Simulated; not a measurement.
## Predicting one run from its neighbours: the energy of slabs against their depth, a (100) slab of MgF2 (cut from a parent of space group no. 136; 12 atoms in the cell)

```
CELL_PARAMETERS angstrom
      4.59690     0.00000     0.00000
      0.00000     3.03475     0.00000
      0.00000     0.00000    22.70661
ATOMIC_POSITIONS crystal
  Mg 0.00000 0.00000 0.44939
  Mg 0.50000 0.50000 0.34816
  F  0.30300 0.00000 0.30828
  F  0.19700 0.50000 0.40951
  F  0.80300 0.50000 0.48927
  F  0.69700 0.00000 0.38804
  Mg 0.00000 0.00000 0.65184
  Mg 0.50000 0.50000 0.55061
  F  0.30300 0.00000 0.51073
  F  0.19700 0.50000 0.61196
  F  0.80300 0.50000 0.69172
  F  0.69700 0.00000 0.59049
```
(The smallest cell of the table.)

Computed with PBE (plane waves, PAW).

Base settings: basis.ecutwfc = 420 eV; kpoints.mp_grid.grid = 3 5 1; hamiltonian.xc = pbe; hamiltonian.pseudopotentials = {kind: paw} (the program's default PAW files); scf.occupations.method = fermi_dirac; scf.occupations.width = 0.05 eV.

The starting cell has typed, rounded lattice constants, without a prior relaxation at this level. The slab is cut from that crystal, and its faces are unrelaxed. Its lattice was rescaled by up to half a per cent. Spin polarisation is off, though cut faces can carry moments; a gap of a slab can lie between surface states. Forces in the cell shown exceed 1 eV/Å.

Deep slabs follow E = 2Aγ + N·e, so a straight line through E against N gives the surface energy without a separate bulk run; a round N·e is taken off to keep the numbers short. The area A is 13.950 Å².

| atoms N | E − N·(-1181.798 eV) (eV) |
|---|---|
| 12 | 0.9609 |
| 18 | ? |
| 24 | 0.4786 |
| 30 | 0.2366 |
| 36 | -0.0062 |

Fit the line to the 4 rows given and predict the withheld one.

Means: x̄ = 25.500, ȳ = 0.41747. Σ(x − x̄)(y − ȳ) = -12.69 and Σ(x − x̄)² = 315.0, so b = -0.04029 and a = ȳ − b·x̄ = 1.4449; γ = a/2A = 0.830 J/m² (unrelaxed) and e = -1181.8383 eV per atom. The largest residual of the fitted rows is 0.00066. At x = 18 the line gives 0.7197 eV. The run gave 0.7196 eV, a miss of 0.0001 eV. The table is a window of a longer ladder. The rows were chosen because the form fits them, the withheld one included, so this shows the method and is no test of the form.

Left out of this page: 1 run of the series outside the window shown, repeating another row's setting, or not comparable.

Keys are those of the program.
